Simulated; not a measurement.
The parent structure is Ga2O3 (space group C2/m, No. 12; a = 12.455 Å, b = 3.083 Å, c = 5.878 Å, α = γ = 90.00°, β = 103.70°).

Structures relaxed with PBE (PAW; 420 eV plane waves; no spin-orbit coupling).

Base:

Simulated powder pattern, Mo Kα, λ = 0.71073 Å (kinematic, ideal powder, no thermal factors, no anomalous dispersion; the 8 strongest lines at most, above 2 %, up to 2θ = 40°):

```json
[
 {"2θ (°)": "13.49", "I/Imax (%)": "43", "hkl": "(400)"},
 {"2θ (°)": "13.69", "I/Imax (%)": "53", "hkl": "(4 0 -1)"},
 {"2θ (°)": "14.30", "I/Imax (%)": "89", "hkl": "(002)"},
 {"2θ (°)": "15.80", "I/Imax (%)": "100", "hkl": "(111)"},
 {"2θ (°)": "16.72", "I/Imax (%)": "35", "hkl": "(401)"},
 {"2θ (°)": "17.18", "I/Imax (%)": "58", "hkl": "(3 1 -1)"},
 {"2θ (°)": "28.09", "I/Imax (%)": "41", "hkl": "(7 1 -2)"},
 {"2θ (°)": "28.11", "I/Imax (%)": "41", "hkl": "(512)"}
]
```

Perturbation: a hydrostatic pressure of 30 GPa.

Predict the new powder pattern.


Simulated powder pattern, Mo Kα, λ = 0.71073 Å (kinematic, ideal powder, no thermal factors, no anomalous dispersion; the 8 strongest lines at most, above 2 %, up to 2θ = 40°):

| 2θ (°) | I/Imax (%) | hkl |
|---|---|---|
| 13.83 | 34 | (002) |
| 14.12 | 62 | (2 0 -2) |
| 15.93 | 58 | (400) |
| 16.52 | 100 | (111) |
| 18.58 | 75 | (3 1 -1) |
| 23.98 | 40 | (5 1 -1) |
| 25.52 | 46 | (3 1 -3) |
| 26.78 | 36 | (511) |

The indices refer to the base's conventional cell; one index is shown for lines that coincide.

Load acts through the strain it causes; cell and atoms are relaxed under it. Stability against distortions was not tested. The cell collapses unevenly within the same space group: a falls to 10.600 Å and b to 2.923 Å, while c grows to 6.097 Å. This is not the pattern of a uniformly shrunken cell. No other phases were tried under pressure; real β-Ga2O3 tends to turn into the denser corundum-type α phase when compressed.
